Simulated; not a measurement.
Lattice thermal conductivity of InP in the zinc blende structure at 300 K from the phonon Boltzmann equation with three-phonon and isotope scattering (plane waves, PAW). Reference run: PBEsol, third-order constants from a 54-atom supercell out to 5.4 Å, harmonic mesh 6×6×6, k mesh 6×6×6, scattering mesh 15×15×15. Dynamical quadrupoles are not included, which affects long acoustic waves in this non-centrosymmetric crystal.

```
run                highest ν (THz)  κ (W/m/K)
-----------------  ---------------  ---------
PBEsol, reference            10.10         91
LDA                          10.33          …
PBE                           9.72         91
r2SCAN                       10.22         98
```

Problem. Complete the blanks.

Solution. 
- LDA, κ (W/m/K): 98

The program is a quantum-chemistry and plane-wave code.
